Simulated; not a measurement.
Consider a (11-20) superlattice of 2 layers of InP and 8 of AlAs (both in the wurtzite type), in-plane lattice that of AlAs; the cell holds In4P4Al16As16 (InP and AlAs held in this type, which need not be the stable form).

Calculation: PBE (plane waves to 420 eV, PAW). No spin–orbit coupling; PBE gaps are too small against experiment. Its k-point mesh 4×4×1, Fermi–Dirac width 0.01 eV.

**Question.** Predict its period and gap.

**Answer.** 
* **period**: 20.48 Å
* **in-plane lattice vector**: 7.000 Å
* **strain of bulk InP held on this lattice, in plane and along the normal**: -3.92 and -3.75 %, then +3.28 %
* **PBE gap of the superlattice over the mesh and listed points off it**: 1.47 eV
